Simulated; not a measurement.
Starting structure for a constructed model of the (100) surface of fcc Rh, a pseudomorphic layer of Ti in the host's stacking (bottom of the slab: a bare face, its two planes held).

```
CELL_PARAMETERS angstrom
      2.70822     0.00000     0.00000
      0.00000     2.70822     0.00000
      0.00000     0.00000    28.50000
ATOMIC_POSITIONS crystal
  Rh 0.50000 0.50000 0.28836
  Rh 0.00000 0.00000 0.35555
  Rh 0.50000 0.50000 0.42275
  Rh 0.00000 0.00000 0.48994
  Rh 0.50000 0.50000 0.55713
  Rh 0.00000 0.00000 0.62433
  Ti 0.50000 0.50000 0.71164
```

Calculation: PBE (plane waves to 420 eV, PAW).

Set-up: 7 atoms, 12.1 Å thick at the start; mesh 14x14x1; 0.1 eV smearing; dipole correction on; 2 atoms held, the rest relaxed; start symmetry kept, larger cells not searched; no spin, no spin-orbit, no U. Held atoms (counted from 1): 1, 2.

Question: Which atoms move most when this structure relaxes, how far, and what energy is gained?

Answer: the energy falls by 0.64 eV. It is one candidate, not shown to be the stable structure of the face. Moves over a fifth of the largest (Å, atoms counted from 1):

```json
[
 {"atom": "Ti7", "Δx": "0.00", "Δy": "0.00", "Δz": "-0.59"}
]
```

Path of the relaxation:

```json
[
 {"step": "1", "E − E_final (eV)": "0.643", "largest force component (eV/Å)": "1.585"},
 {"step": "2", "E − E_final (eV)": "0.239", "largest force component (eV/Å)": "1.169"},
 {"step": "3", "E − E_final (eV)": "0.037", "largest force component (eV/Å)": "0.445"},
 {"step": "4", "E − E_final (eV)": "0.000", "largest force component (eV/Å)": "0.058"},
 {"step": "6", "E − E_final (eV)": "0.000", "largest force component (eV/Å)": "0.002"}
]
```
